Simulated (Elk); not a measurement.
Worked example: self-consistent single point of RbTeO3 (Pm-3m, 5 atoms in the cell) in Elk

Method of the run: PBEsol, all-electron FP-LAPW, Elk's shipped species files, APW+lo basis with extra local orbitals (Elk).

The input file:

```
tasks
  0

xctype
  22

tforce
  .true.

rgkmax
  7.5

gmaxvr
  18.0

lmaxapw
  10

lmaxo
  8

nxlo
  2

lorbcnd
  .true.

lradstp
  2

nrmtscf
  2.0

rmtscf
  0.84

lmaxi
  4

stype
  0

swidth
  0.00367493

avec
    7.8759060559    0.0000000000    0.0000000000
    0.0000000000    7.8759060559    0.0000000000
    0.0000000000    0.0000000000    7.8759060559

sppath
  './'

atoms
  3   : nspecies
  'Rb.in'   : spfname
  1   : natoms; atposl, bfcmt below
  0.0000000000  0.0000000000  0.0000000000    0.0 0.0 0.0
  'Te.in'   : spfname
  1   : natoms; atposl, bfcmt below
  0.5000000000  0.5000000000  0.5000000000    0.0 0.0 0.0
  'O.in'   : spfname
  3   : natoms; atposl, bfcmt below
  0.5000000000  0.5000000000  0.0000000000    0.0 0.0 0.0
  0.0000000000  0.5000000000  0.5000000000    0.0 0.0 0.0
  0.5000000000  0.0000000000  0.5000000000    0.0 0.0 0.0

ngridk
  6 6 6
```

Output (repeated stretches shortened):

```
│ Elk code version 10.2.4 │

All units are atomic (Hartree, Bohr, etc.)

│ Ground-state run starting from atomic densities │

Lattice vectors :
   7.875906056       0.000000000       0.000000000
   0.000000000       7.875906056       0.000000000
   0.000000000       0.000000000       7.875906056

Unit cell volume      :    488.5416351
Brillouin zone volume :   0.5077360773

Muffin-tin inner radius fraction :   0.1000000000E-01

Nuclei treated as point charges

Species :    1 (Rb)
 parameters loaded from : Rb.in
 name : rubidium
 nuclear charge    :   -37.00000000
 electronic charge :    37.00000000
 atomic mass :    155798.2684
 muffin-tin radius :    2.184000000
 number of radial points in muffin-tin :   1199
 atomic positions (lattice), magnetic fields (Cartesian) :
   1 :   0.00000000  0.00000000  0.00000000    0.00000000  0.00000000  0.00000000

Species :    2 (Te)
 parameters loaded from : Te.in
 name : tellurium
 nuclear charge    :   -52.00000000
 electronic charge :    52.00000000
 atomic mass :    232600.5707
 muffin-tin radius :    2.184000000
 number of radial points in muffin-tin :   1199
 atomic positions (lattice), magnetic fields (Cartesian) :
   1 :   0.50000000  0.50000000  0.50000000    0.00000000  0.00000000  0.00000000

Species :    3 (O)
 parameters loaded from : O.in
 name : oxygen
 nuclear charge    :   -8.000000000
 electronic charge :    8.000000000
 atomic mass :    29165.12202
 muffin-tin radius :    1.512000000
 number of radial points in muffin-tin :    599
 atomic positions (lattice), magnetic fields (Cartesian) :
   1 :   0.50000000  0.50000000  0.00000000    0.00000000  0.00000000  0.00000000
   2 :   0.00000000  0.50000000  0.50000000    0.00000000  0.00000000  0.00000000
   3 :   0.50000000  0.00000000  0.50000000    0.00000000  0.00000000  0.00000000

Total number of atoms per unit cell :    5

Spin treatment :
 spin-unpolarised

Number of Bravais lattice symmetries :   48
   [... lines left out ...]
Maximum |G| for potential and density :    18.00000000
 potential will be trimmed for |G| > 2 gkmax
Constant for pseudocharge density :   10
Radial integration step length :    2

G-vector grid sizes :     48    48    48
Number of G-vectors :    48297

Maximum angular momentum used for
 APW functions                      :   10
 outer part of muffin-tin           :    8
 inner part of muffin-tin           :    4

Total nuclear charge    :   -113.0000000
Total core charge       :    70.00000000
Total valence charge    :    43.00000000
Total excess charge     :    0.000000000
Total electronic charge :    113.0000000

Effective Wigner radius, rₛ :    1.010597399

Number of empty states         :   20
Total number of valence states :   42
Total number of core states    :   70

Conduction state local-orbitals added automatically
Total number of local-orbitals :  507

Exchange-correlation functional :     22     0     0
 PBEsol, Phys. Rev. Lett. 100, 136406 (2008)
 gradient requirement :    1
 generalised gradient approximation (GGA)

Smearing type :    0
 Gaussian
Smearing width :   0.3674930000E-02
Effective electronic temperature (K) :    1160.451112

Mixing type :    3
 Broyden mixing, J. Phys. A: Math. Gen. 17, L317 (1984)

Kohn-Sham potential initialised from atomic data
│ Self-consistent loop started │
│ Loop number : 1 │
 total energy                :     -9999.89250527
│ Loop number : 2 │
 total energy                :     -10000.0580704
RMS change in Kohn-Sham potential (target) :   0.8395282438     (  0.1000000000E-05)
Absolute change in total energy (target)   :   0.1655650944     (  0.1000000000E-03)
│ Loop number : 3 │
 total energy                :     -9999.92608654
RMS change in Kohn-Sham potential (target) :   0.8202787375     (  0.1000000000E-05)
Absolute change in total energy (target)   :   0.9059254717E-01 (  0.1000000000E-03)
│ Loop number : 4 │
 total energy                :     -9999.92286228
RMS change in Kohn-Sham potential (target) :   0.3769347020     (  0.1000000000E-05)
Absolute change in total energy (target)   :   0.2587240031E-01 (  0.1000000000E-03)
│ Loop number : 5 │
 total energy                :     -9999.60375252
RMS change in Kohn-Sham potential (target) :   0.1327447378     (  0.1000000000E-05)
Absolute change in total energy (target)   :   0.3255778602     (  0.1000000000E-03)
   [... lines left out ...]
Absolute change in total energy (target)   :   0.6035013061E-02 (  0.1000000000E-03)
│ Loop number : 13 │
 total energy                :     -9998.73584211
RMS change in Kohn-Sham potential (target) :   0.3264563177E-05 (  0.1000000000E-05)
Absolute change in total energy (target)   :   0.1689152698E-02 (  0.1000000000E-03)
│ Loop number : 14 │
 total energy                :     -9998.73573544
RMS change in Kohn-Sham potential (target) :   0.4812635671E-06 (  0.1000000000E-05)
Absolute change in total energy (target)   :   0.5289581459E-03 (  0.1000000000E-03)
│ Loop number : 15 │
 total energy                :     -9998.73571586
RMS change in Kohn-Sham potential (target) :   0.2593282834E-06 (  0.1000000000E-05)
Absolute change in total energy (target)   :   0.1518211484E-03 (  0.1000000000E-03)
│ Loop number : 16 │
 total energy                :     -9998.73568820
RMS change in Kohn-Sham potential (target) :   0.6387518124E-07 (  0.1000000000E-05)
Absolute change in total energy (target)   :   0.6561122973E-04 (  0.1000000000E-03)
Convergence targets achieved

│ Loop number : 17 │

Energies :
 Fermi                       :     0.240143050419
 sum of eigenvalues          :     -5978.33647490
 electron kinetic            :      10472.4418695
 core electron kinetic       :      10216.3438322
 Coulomb                     :     -20173.9475718
 Coulomb potential           :     -16060.5274316
 nuclear-nuclear             :     -934.607300480
 electron-nuclear            :     -22418.1531110
 Hartree                     :      3178.81283967
 Madelung                    :     -12143.6838560
 xc potential                :     -390.250912804
 exchange                    :     -290.970561558
 correlation                 :     -6.25942003791
 total energy                :     -9998.73568384

Density of states at Fermi energy :    48.49724879
 (states/Hartree/unit cell)

Estimated indirect band gap :   0.8130754592E-02
 from k-point      8 to k-point      7
Estimated direct band gap   :   0.4915563168E-01
 at k-point     17

Charges :
 core                        :    70.00000000
 valence                     :    43.00000000
 interstitial                :    9.492974334
 muffin-tins (core leakage)
  species :    1 (Rb)
   atom    1                 :    34.61164668     (  0.9349550254E-03)
  species :    2 (Te)
   atom    1                 :    48.39649427     (  0.3997189973E-02)
  species :    3 (O)
   atom    1                 :    6.832961571     (  0.3378022233E-06)
   atom    2                 :    6.832961571     (  0.3378022233E-06)
   atom    3                 :    6.832961571     (  0.3378022233E-06)
 total in muffin-tins        :    103.5070257
 total calculated charge     :    112.9949234
 total charge                :    113.0000000
 error                       :   0.5076550971E-02

│ Self-consistent loop stopped │

Forces :
 species :    1 (Rb)
  atom :    1
   Hellmann-Feynman          :     0.00000000    0.00000000    0.00000000
   IBS                       :    -0.00000000   -0.00000000    0.00000000
   total force               :     0.00000000   -0.00000000    0.00000000
   total magnitude           :     0.00000000
 species :    2 (Te)
  atom :    1
   Hellmann-Feynman          :    -0.00000000    0.00000000    0.00000000
   IBS                       :     0.00000000   -0.00000000    0.00000000
   total force               :     0.00000000   -0.00000000    0.00000000
   total magnitude           :     0.00000000
 species :    3 (O)
  atom :    1
   Hellmann-Feynman          :     0.00000000    0.00000000    0.00000000
   IBS                       :    -0.00000000    0.00000000    0.00000000
   total force               :    -0.00000000    0.00000000    0.00000000
   total magnitude           :     0.00000000
  atom :    2
   Hellmann-Feynman          :    -0.00000000   -0.00000000    0.00000000
   IBS                       :     0.00000000    0.00000000    0.00000000
   total force               :    -0.00000000    0.00000000    0.00000000
   total magnitude           :     0.00000000
  atom :    3
   Hellmann-Feynman          :     0.00000000    0.00000000    0.00000000
   IBS                       :    -0.00000000   -0.00000000    0.00000000
   total force               :    -0.00000000   -0.00000000    0.00000000
   total magnitude           :     0.00000000
```

The run converged in 17 iterations. The count includes the last loop, which Elk runs after its targets are met.

The starting cell comes from a database of computed structures (which also holds hypothetical and non-ambient phases and stackings), without a prior relaxation at this level. Its lattice was rescaled by a random factor within 2.5 % of one. Spin-orbit coupling is off. Values depend on the basis (sphere radii, cutoffs, local orbitals), which need not be converged. The run gives no clean gap (levels at the Fermi energy touch, overlap or are partly filled at this smearing), which alone does not show that the compound is a metal. The log's line on a gap gives a spacing of levels on this mesh, which the program prints for metals too.

Cost on one core of a shared machine: roughly 3 min.
